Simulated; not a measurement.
A bare Au wire along [111], 19 atoms a period, stretched and compressed along its axis from its relaxed period of 6.910 Å, atoms relaxed at each length.

All values below come from PBE (plane waves to 420 eV, PAW). Mesh 1×1×10. No spin polarisation. It repeats along c; a and b span vacuum. An idealised model, cut from the bulk lattice. It keeps the symmetry and period of its start, so it need not be a minimum against all distortions. Values not marked SOC lack spin–orbit coupling. Buckling under compression is shut out by symmetry and the short period. Energies are free energies at a Fermi–Dirac width of 0.05 eV, from the unstrained cell. At +6.0 % the atoms rearranged into a different structure of lower energy, so that row is not on the elastic curve of the others.

| strain (%) | energy (meV a period) | axial force (nN) |
|---|---|---|
| -3.0 | (withheld) | (withheld) |
| -1.5 | (withheld) | (withheld) |
| 0.0 | 0 | -0.01 |
| +1.5 | +24 | +0.70 |
| +3.0 | +83 | +1.09 |
| +6.0 | -838 | +1.79 |

Question: What belongs in the gaps?

Answer: 
- -3.0, energy (meV a period): +68
- -3.0, axial force (nN): -1.05
- -1.5, energy (meV a period): +16
- -1.5, axial force (nN): -0.55
